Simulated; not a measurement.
Band structure of a (111) slab of WC (cut from a parent of space group no. 187; 8 atoms in the cell).

```
WC
1.0
    4.06927     0.00000     0.00000
    0.93552     3.96028     0.00000
    0.00000     0.00000    14.54020
W C
4 4
Direct
  0.41605   0.41605   0.38848
  0.81170   0.81170   0.47770
  0.20734   0.20734   0.56691
  0.60298   0.60298   0.65613
  0.88490   0.55157   0.34387
  0.28054   0.94721   0.43309
  0.67618   0.34285   0.52230
  0.07182   0.73849   0.61152
```

Level of theory: PBE, PAW files (plane waves).

Settings: kpoints.mp_grid.grid = 5 5 1; hamiltonian.xc = pbe; hamiltonian.pseudopotentials = {kind: paw} (the program's default PAW files); scf.occupations.method = fermi_dirac; scf.occupations.width = 0.05 eV; kpoints.band_path.npoints = 8.

The starting cell comes from a database of computed structures (which also holds hypothetical and non-ambient phases and stackings), without a prior relaxation at this level. The slab is cut from that crystal, and its faces are unrelaxed. Its lattice was rescaled in the plane by a random factor within 2.5 % of one. Spin-orbit coupling is off. Spin polarisation is off. The two faces of this cut differ, and no dipole correction was used.

Levels in eV from the Fermi level, bands 33 to 40:
```json
[
 {"point": "Γ", "33": "-1.42", "34": "-1.29", "35": "-0.61", "36": "0.00", "37": "0.52", "38": "0.58", "39": "1.54", "40": "1.90"},
 {"point": "X", "33": "-1.34", "34": "-0.92", "35": "-0.76", "36": "-0.16", "37": "0.05", "38": "0.51", "39": "0.78", "40": "1.07"},
 {"point": "A1", "33": "-1.34", "34": "-0.92", "35": "-0.76", "36": "-0.16", "37": "0.05", "38": "0.51", "39": "0.78", "40": "1.07"},
 {"point": "Y", "33": "-1.38", "34": "-1.10", "35": "-0.89", "36": "-0.17", "37": "0.21", "38": "0.50", "39": "0.73", "40": "1.19"}
]
```

No band crosses the Fermi level by more than 0.03 eV along this path.

Keys are those of the program.
